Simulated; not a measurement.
Step 1 of the relaxation of Ni on the Co site in CoSi (P2_13), charge 0: positions (Å) and forces (eV/Å). Level of theory: PBE, PAW (plane waves to 420 eV). 4×4×4 shifted k-points, no spin polarisation. The relaxation began from host sites. No random moves were made, so the site's symmetry is held.

```
64
Lattice="8.8608 0.0000 0.0000 0.0000 8.8608 0.0000 0.0000 0.0000 8.8608" Properties=species:S:1:pos:R:3:forces:R:3 pbc="T T T"
Ni     0.6425     0.6425     0.6425    0.0856    0.0856    0.0856
Co     1.5727     3.7880     2.8577   -0.0394   -0.0463   -0.0158
Co     2.8577     1.5727     3.7880   -0.0158   -0.0394   -0.0463
Co     3.7880     2.8577     1.5727   -0.0463   -0.0158   -0.0394
Si     0.6948     1.5204     2.9100    0.0140    0.1484    0.3799
Si     1.5204     2.9100     0.6948    0.1484    0.3799    0.0140
Si     2.9100     0.6948     1.5204    0.3799    0.0140    0.1484
Si     3.7356     3.7356     3.7356    0.0077    0.0077    0.0077
Co     0.6425     0.6425     5.0729    0.0430   -0.0334    0.0075
Co     1.5727     3.7880     7.2881   -0.0239   -0.0599    0.0525
Co     2.8577     1.5727     8.2184   -0.1759   -0.0733    0.1592
Co     3.7880     2.8577     6.0032   -0.0130   -0.0007    0.0057
Si     0.6948     1.5204     7.3404   -0.0459    0.0880   -0.4117
Si     1.5204     2.9100     5.1252    0.0035    0.0117   -0.0010
Si     2.9100     0.6948     5.9508    0.0384   -0.0022   -0.0168
Si     3.7356     3.7356     8.1660    0.0351    0.0391   -0.0183
Co     0.6425     5.0729     0.6425   -0.0334    0.0075    0.0430
Co     1.5727     8.2184     2.8577   -0.0733    0.1592   -0.1759
Co     2.8577     6.0032     3.7880   -0.0007    0.0057   -0.0130
Co     3.7880     7.2881     1.5727   -0.0599    0.0525   -0.0239
Si     0.6948     5.9508     2.9100   -0.0022   -0.0168    0.0384
Si     1.5204     7.3404     0.6948    0.0880   -0.4117   -0.0459
Si     2.9100     5.1252     1.5204    0.0117   -0.0010    0.0035
Si     3.7356     8.1660     3.7356    0.0391   -0.0183    0.0351
Co     0.6425     5.0729     5.0729    0.0124    0.0034    0.0082
Co     1.5727     8.2184     7.2881   -0.1128    0.0873    0.1403
Co     2.8577     6.0032     8.2184   -0.0169    0.0035   -0.0193
Co     3.7880     7.2881     6.0032   -0.0268    0.0047    0.0019
Si     0.6948     5.9508     7.3404   -0.0208   -0.0200   -0.0064
Si     1.5204     7.3404     5.1252    0.0045   -0.0519    0.0066
Si     2.9100     5.1252     5.9508    0.0058    0.0009   -0.0070
Si     3.7356     8.1660     8.1660    0.0433   -0.0276   -0.0195
Co     5.0729     0.6425     0.6425    0.0075    0.0430   -0.0334
Co     6.0032     3.7880     2.8577    0.0057   -0.0130   -0.0007
Co     7.2881     1.5727     3.7880    0.0525   -0.0239   -0.0599
Co     8.2184     2.8577     1.5727    0.1592   -0.1759   -0.0733
Si     5.1252     1.5204     2.9100   -0.0010    0.0035    0.0117
Si     5.9508     2.9100     0.6948   -0.0168    0.0384   -0.0022
Si     7.3404     0.6948     1.5204   -0.4117   -0.0459    0.0880
Si     8.1660     3.7356     3.7356   -0.0183    0.0351    0.0391
Co     5.0729     0.6425     5.0729    0.0082    0.0124    0.0034
Co     6.0032     3.7880     7.2881    0.0019   -0.0268    0.0047
Co     7.2881     1.5727     8.2184    0.1403   -0.1128    0.0873
Co     8.2184     2.8577     6.0032   -0.0193   -0.0169    0.0035
Si     5.1252     1.5204     7.3404    0.0066    0.0045   -0.0519
Si     5.9508     2.9100     5.1252   -0.0070    0.0058    0.0009
Si     7.3404     0.6948     5.9508   -0.0064   -0.0208   -0.0200
Si     8.1660     3.7356     8.1660   -0.0195    0.0433   -0.0276
Co     5.0729     5.0729     0.6425    0.0034    0.0082    0.0124
Co     6.0032     8.2184     2.8577    0.0035   -0.0193   -0.0169
Co     7.2881     6.0032     3.7880    0.0047    0.0019   -0.0268
Co     8.2184     7.2881     1.5727    0.0873    0.1403   -0.1128
Si     5.1252     5.9508     2.9100    0.0009   -0.0070    0.0058
Si     5.9508     7.3404     0.6948   -0.0200   -0.0064   -0.0208
Si     7.3404     5.1252     1.5204   -0.0519    0.0066    0.0045
Si     8.1660     8.1660     3.7356   -0.0276   -0.0195    0.0433
Co     5.0729     5.0729     5.0729    0.0008    0.0008    0.0008
Co     6.0032     8.2184     7.2881    0.0017    0.0251    0.0088
Co     7.2881     6.0032     8.2184    0.0088    0.0017    0.0251
Co     8.2184     7.2881     6.0032    0.0251    0.0088    0.0017
Si     5.1252     5.9508     7.3404   -0.0023   -0.0016   -0.0028
Si     5.9508     7.3404     5.1252   -0.0016   -0.0028   -0.0023
Si     7.3404     5.1252     5.9508   -0.0028   -0.0023   -0.0016
Si     8.1660     8.1660     8.1660   -0.1651   -0.1651   -0.1651
```

The cell's energy here lies 0.056 eV above the relaxed end, reached after 4 steps.
